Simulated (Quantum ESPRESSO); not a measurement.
Quantum ESPRESSO run on MnBr2 (R-3m, 3 atoms in the cell): self-consistent single point

Method of the run: LDA (PW92), PseudoDojo standard norm-conserving (LDA) pseudopotentials (plane waves; Quantum ESPRESSO).

This input was run:

```fortran
&CONTROL
   calculation = 'scf'
   prefix = 'mnbr2'
   outdir = './out'
   pseudo_dir = './'
   tprnfor = .true.
   tstress = .true.
/
&SYSTEM
   ibrav = 5
   celldm(1) = 13.1748213576
   celldm(4) = 0.845577822289
   nat = 3
   ntyp = 2
   ecutwfc = 100
   occupations = 'smearing'
   smearing = 'fd'
   degauss = 0.00147
   nspin = 2
   starting_magnetization(1) = 0.267
/
&ELECTRONS
   conv_thr = 1.0d-10
   mixing_beta = 0.4
/
ATOMIC_SPECIES
Mn    54.9380  Mn.upf
Br    79.9040  Br.upf
ATOMIC_POSITIONS {crystal}
Mn    0.0000000000    0.0000000000    0.0000000000
Br    0.7426070000    0.7426070000    0.7426070000
Br    0.2573930000    0.2573930000    0.2573930000
K_POINTS {automatic}
5 5 5  0 0 0
```

Output, abridged:

```
     G-vector sticks info
     --------------------
     sticks:   dense  smooth     PW     G-vecs:    dense   smooth      PW
     Sum        2951    2951    863                78223    78223   12337

     bravais-lattice index     =            5
     lattice parameter (alat)  =      13.1748  a.u.
     unit-cell volume          =     579.3130 (a.u.)^3
     number of atoms/cell      =            3
     number of atomic types    =            2
     number of electrons       =        29.00
     number of Kohn-Sham states=           19
     kinetic-energy cutoff     =     100.0000  Ry
     charge density cutoff     =     400.0000  Ry
     scf convergence threshold =      1.0E-10
     mixing beta               =       0.4000
     number of iterations used =            8  plain     mixing
     Exchange-correlation= SLA  PW   NOGX NOGC
                           (   1   4   0   0   0   0   0)

     crystal axes: (cart. coord. in units of alat)
               a(1) = (   0.277869  -0.160428   0.947128 )
               a(2) = (   0.000000   0.320855   0.947128 )
               a(3) = (  -0.277869  -0.160428   0.947128 )

     reciprocal axes: (cart. coord. in units 2 pi/alat)
               b(1) = (  1.799410 -1.038890  0.351941 )
               b(2) = (  0.000000  2.077780  0.351941 )
               b(3) = ( -1.799410 -1.038890  0.351941 )

     ./Mn.upf
     Pseudo is Norm-conserving + core correction, Zval = 15.0
     Using radial grid of 1430 points,  6 beta functions with:

     ./Br.upf
     Pseudo is Norm-conserving + core correction, Zval =  7.0
     Using radial grid of 1084 points,  6 beta functions with:

     atomic species   valence    mass     pseudopotential
     Mn               15.00    54.93800     Mn( 1.00)
     Br                7.00    79.90400     Br( 1.00)

     Starting magnetic structure
     atomic species   magnetization
     Mn              0.267
     Br              0.000

     12 Sym. Ops., with inversion, found

   Cartesian axes

     site n.     atom                  positions (alat units)
         1        Mn     tau(   1) = (   0.0000000   0.0000000   0.0000000  )
         2        Br     tau(   2) = (   0.0000000  -0.0000000   2.1100322  )
         3        Br     tau(   3) = (   0.0000000  -0.0000000   0.7313525  )

     number of k points=    19  Fermi-Dirac smearing, width (Ry)=  0.0015
                       cart. coord. in units 2pi/alat
        k(    1) = (   0.0000000   0.0000000   0.0000000), wk =   0.0080000
        k(    2) = (  -0.3598820  -0.2077780   0.0703882), wk =   0.0480000
        k(    3) = (  -0.7197641  -0.4155560   0.1407764), wk =   0.0480000
   [... 16 lines left out ...]

     Dense  grid:    78223 G-vectors     FFT dimensions: (  90,  90,  90)

     Initial potential from superposition of free atoms

     starting charge      28.9995, renormalised to      29.0000

     Self-consistent Calculation

     iteration #  1     ecut=   100.00 Ry     beta= 0.40
     Davidson diagonalization with overlap
     ethr =  1.00E-02,  avg # of iterations =  4.8

     Threshold (ethr) on eigenvalues was too large:
     Diagonalizing with lowered threshold

     Davidson diagonalization with overlap
     ethr =  2.66E-04,  avg # of iterations =  3.1

     total energy              =    -280.83372134 Ry
     estimated scf accuracy    <       0.07617000 Ry

     total magnetization       =     5.00 Bohr mag/cell
     absolute magnetization    =     5.00 Bohr mag/cell

     iteration #  2     ecut=   100.00 Ry     beta= 0.40
     Davidson diagonalization with overlap
     ethr =  2.63E-04,  avg # of iterations =  2.1

     total energy              =    -280.84740645 Ry
     estimated scf accuracy    <       0.02798808 Ry

     total magnetization       =     5.00 Bohr mag/cell
     absolute magnetization    =     5.00 Bohr mag/cell

     iteration #  3     ecut=   100.00 Ry     beta= 0.40
     Davidson diagonalization with overlap
     ethr =  9.65E-05,  avg # of iterations =  1.7

     total energy              =    -280.85488454 Ry
     estimated scf accuracy    <       0.00769167 Ry

     total magnetization       =     5.00 Bohr mag/cell
     absolute magnetization    =     5.00 Bohr mag/cell

   [... 6 blocks of this kind left out ...]

     iteration # 10     ecut=   100.00 Ry     beta= 0.40
     Davidson diagonalization with overlap
     ethr =  1.02E-10,  avg # of iterations =  2.0

     total energy              =    -280.85570367 Ry
     estimated scf accuracy    <          1.3E-09 Ry

     total magnetization       =     5.00 Bohr mag/cell
     absolute magnetization    =     5.00 Bohr mag/cell

     iteration # 11     ecut=   100.00 Ry     beta= 0.40
     Davidson diagonalization with overlap
     ethr =  4.65E-12,  avg # of iterations =  2.8

     Magnetic moment per site  (integrated on atomic sphere of radius R)
     atom   1 (R=0.159)  charge= 13.3060  magn=  4.3932
     atom   2 (R=0.159)  charge=  5.2264  magn=  0.1183
     atom   3 (R=0.159)  charge=  5.2264  magn=  0.1183

     End of self-consistent calculation

 ------ SPIN UP ------------

          k = 0.0000 0.0000 0.0000 (  9765 PWs)   bands (ev):

   -76.2476 -45.4844 -45.4753 -45.4753 -11.2280 -10.6315  -0.9551   0.3112
     0.3112   1.6788   1.6788   2.0097   2.4234   2.4234   2.4506   3.9090
     3.9090   6.5300   8.3310

          k =-0.3599-0.2078 0.0704 (  9789 PWs)   bands (ev):

   -76.2475 -45.4843 -45.4764 -45.4756 -11.0531 -10.5790  -0.6613   0.0536
     0.3781   0.7655   1.4025   1.7857   2.1659   2.3896   2.4273   3.4012
     3.7755   7.9069   9.3726

   [... 17 blocks of this kind left out ...]

 ------ SPIN DOWN ----------

          k = 0.0000 0.0000 0.0000 (  9765 PWs)   bands (ev):

   -72.0010 -41.0656 -41.0631 -41.0631 -11.0513 -10.4823  -0.4838   1.5963
     1.5963   2.6038   2.6038   2.6081   5.4934   5.4934   5.6627   6.6436
     6.6436   7.1008   8.7899

          k =-0.3599-0.2078 0.0704 (  9789 PWs)   bands (ev):

   -72.0010 -41.0654 -41.0647 -41.0635 -10.8826 -10.4273  -0.2046   0.9169
     1.3928   1.5563   2.2486   2.4716   5.4267   5.7431   5.8787   6.3929
     6.5726   8.5218   9.9392

   [... 17 blocks of this kind left out ...]

     the Fermi energy is     4.5375 ev

!    total energy              =    -280.85570367 Ry
     estimated scf accuracy    <          6.5E-11 Ry
     smearing contrib. (-TS)   =      -0.00000000 Ry
     internal energy E=F+TS    =    -280.85570367 Ry

     The total energy is F=E-TS. E is the sum of the following terms:
     one-electron contribution =    -214.71914538 Ry
     hartree contribution      =     115.13617144 Ry
     xc contribution           =     -56.98121873 Ry
     ewald contribution        =    -124.29151099 Ry

     total magnetization       =     5.00 Bohr mag/cell
     absolute magnetization    =     5.00 Bohr mag/cell

     convergence has been achieved in  11 iterations

     Forces acting on atoms (cartesian axes, Ry/au):

     atom    1 type  1   force =     0.00000000    0.00000000    0.00000000
     atom    2 type  2   force =     0.00000000    0.00000000   -0.01531801
     atom    3 type  2   force =     0.00000000   -0.00000000    0.01531801

     Total force =     0.021663     Total SCF correction =     0.000001

          total   stress  (Ry/bohr**3)                   (kbar)     P=      -35.56
  -0.00025764   0.00000000  -0.00000000          -37.90        0.00       -0.00
   0.00000000  -0.00025764  -0.00000000            0.00      -37.90       -0.00
   0.00000000  -0.00000000  -0.00020998            0.00       -0.00      -30.89

   JOB DONE.
```

The run converged in 11 iterations.

The starting cell comes from a database of computed structures (which also holds hypothetical and non-ambient phases and stackings), without a prior relaxation at this level. With one magnetic atom in the cell only a parallel order is possible. With a pressure of about -4 GPa the cell is away from its equilibrium volume at this level.

Cost on one core of a shared machine: roughly 10 min.
